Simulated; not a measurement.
CaS: response to strain

Consider CaS in the rock salt structure (space group Fm-3m, No. 225; a = 5.712 Å). Axes: x, y, z lie along the cube axes.

Strains are applied to the cell and any free atomic positions relax; under biaxial strain the out-of-plane vector relaxes too.

The values are results of PBE, without spin-orbit coupling, not measurements.

Notes on the quantities. energy relative to the base: free energy F.

```csv
"biaxial strain, plane normal [001], relaxed out of plane (%)",energy relative to the base (meV/atom)
0,0.0
0.5,0.5
1,?
1.5,4.3
2,7.4
2.5,11.4
3,16.1
```

Question: Fit ΔE = Aε² + Bε³ (ε in %) to the rows shown and predict the withheld row.

Answer: Least squares on the printed values gives A = 2.00 and B = -0.070 meV/atom (largest residual 0.0 meV/atom); this predicts 1.9 meV/atom, and the run gives 1.9 meV/atom, in agreement.

No phonon test of stability was made.
